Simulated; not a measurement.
# InP, response to strain

The parent structure is InP in the zinc blende structure (space group F-43m, No. 216; a = 5.907 Å). Axes: x, y, z lie along the cube axes.

Strains are applied to the cell and any free atomic positions relax; under biaxial strain the out-of-plane vector relaxes too.

Computed with r2SCAN/PAW, no spin-orbit coupling.

Candidates:
(a) isotropic strain −2.32 %
(b) biaxial strain −2.22 %, plane normal [001]
(c) tensor shear ε_yz = −0.50 %

For the base:

- Band gap: 1.03 eV

Q: Order them by band gap, highest first.

A: (a) isotropic strain −2.32 % (1.44 eV), (b) biaxial strain −2.22 %, plane normal [001] (1.06 eV), (c) tensor shear ε_yz = −0.50 % (0.99 eV)

Semilocal Kohn–Sham gaps tend to fall short of experiment. No phonon test of stability was made.
